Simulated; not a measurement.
# A computed series for BaTiO3: element substitutions

Base system: BaTiO3 in the cubic perovskite structure (space group Pm-3m, No. 221).

Space group Pm-3m (No. 221); a = b = c = 3.994 Å, α = β = γ = 90.00°

```json
[
 {"atom": "Ba", "site": "1a", "symmetry": "m-3m", "x": "0.0000", "y": "0.0000", "z": "0.0000"},
 {"atom": "Ti", "site": "1b", "symmetry": "m-3m", "x": "0.5000", "y": "0.5000", "z": "0.5000"},
 {"atom": "O", "site": "3c", "symmetry": "4/mm.m", "x": "0.0000", "y": "0.5000", "z": "0.5000"}
]
```

Each row replaces one element on all its sites; cell and atoms are relaxed.

Method: r2SCAN/PAW, without spin-orbit coupling.

```tsv
variant	band gap	lattice parameter a
base	2.17 eV	3.994 Å
Ba → Sr	2.26 eV	3.907 Å
Ti → Sc	zero	4.176 Å
O → S	zero	4.820 Å
```

Stability against distortions was not tested. As relaxed here, BaTiS3 is a hypothetical phase, not in the database extracts checked. For BaScO3 in this form, whether it has been made was not checked. All final runs are without spin polarisation. An odd electron count without spin: BaScO3. Many cubic perovskites are stable only at high temperature; tilts and polar distortions were not tested. This is not the structure that BaTiO3 has at room temperature and ambient pressure. A zero or small gap of BaTiS3 can be the functional's error rather than a property of the material.
